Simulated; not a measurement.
MgS with two functionals, uniaxial strain ε_yy = −4.26 %

The parent structure is MgS in the rock salt structure (space group Fm-3m, No. 225; a = 5.230 Å). Axes: x, y, z lie along the cube axes.

(Cell as relaxed with PBE.)

Levels (PAW): PBE (420 eV, spin-orbit coupling left out); PBEsol (420 eV, without spin-orbit coupling).

Each level relaxes its own structure.

| base | PBE | PBEsol |
|---|---|---|
| volume per atom | 17.88 Å³ | 17.40 Å³ |
| lattice parameter a | 9.883 bohr | 9.793 bohr |
| band gap | 2.76 eV | 2.73 eV |

Now apply this change: the cell is compressed by 4.26 % along y with no lateral relaxation; the atoms relax in the strained cell.

```json
[
 {"quantity": "stress (xx, yy, zz, yz, xz, xy; compression positive)", "PBE": "(1.95, 7.68, 1.95, 0.00, 0.00, 0.00) GPa", "PBEsol": "(1.91, 8.40, 1.91, 0.00, 0.00, 0.00) GPa"},
 {"quantity": "energy relative to the base (free energy F)", "PBE": "+17 meV/atom", "PBEsol": "+18 meV/atom"},
 {"quantity": "band gap", "PBE": "2.65 eV", "PBEsol": "2.61 eV"}
]
```

PBE's energy relative to the base lies 1.1 meV/atom below PBEsol's; PBE's band gap lies 0.046 eV above PBEsol's. Neither level is exact; PBEsol is the comparison here, not a measurement.

Stability against distortions was not tested. The base started in P3_121 and relaxed to Fm-3m at this level.
